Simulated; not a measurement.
1T (CdI2-type) MgBr2, treated with PBEsol (plane waves, PAW).

Numerical settings: plane-wave cutoff 500 eV, 12×12×6 k mesh (along the axes of the cell as run), gaussian smearing 0.02 eV, scalar-relativistic PAW data made under PBE.

Computed at the level's own relaxed cell.

Predict the volume per atom, lattice constant a, lattice parameter c and band gap.


- volume per atom: 27.82 Å³/atom
- lattice constant a: 3.818 Å
- lattice parameter c: 6.609 Å
- band gap: 4.42 eV (on the SCF k mesh)

Note: the cell comes from a level without a dispersion term, which matters for the spacing of layers, chains or molecules; the volume lies 6 % above that of the published cell; the cell has widely spaced layers and the level no dispersion term, so their spacing and the moduli can rest on weak binding.

Spin–orbit coupling is not included.

The program is a first-principles code.
